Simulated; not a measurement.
Adsorption energy and surface dipole of H on the 1x1 (111) surface of rock-salt TiN (cut with top plane Ti), one in a 2x2 cell, started at the site 'hollow Ti-Ti-Ti over Ti at depth 2.3 Å', worked from the runs' numbers; total energies count from the potentials' own zero.

Host crystal: rock-salt TiN, a metal or without a clear band gap (PBE).

All values below come from PBE (plane waves to 420 eV, PAW).

Slab: 29 atoms, 7.2 Å thick at the start under the adsorbate (thin: gaps and levels are the slab's own); k 5x5x1, smearing 0.1 eV, dipole-corrected; 12 atoms held, the rest relaxed; held to the start's symmetry, so lower structures may exist; no spin, no spin-orbit, no U, no dispersion correction. At the end it is bonded to 3 Ti. In PBE it is, or lies within 0.03 eV of, the lowest of the starts that converged.

| quantity | value |
|---|---|
| slab with the adsorbate | -44654.706 eV |
| clean slab, same cell and mesh | -44637.491 eV |
| reference, ½ H2(g) | -15.872 eV |
| area of the cell | 31.24 Å² |
| change of the step from the bottom to the top vacuum level | -0.084 eV |

Question: What is the adsorption energy against this reference?

Answer: E(slab + adsorbate) − E(slab) − E(reference) = -1.34 eV, so in this state the adsorbate is more stable than in the reference, at a coverage of 3.20 a nm².
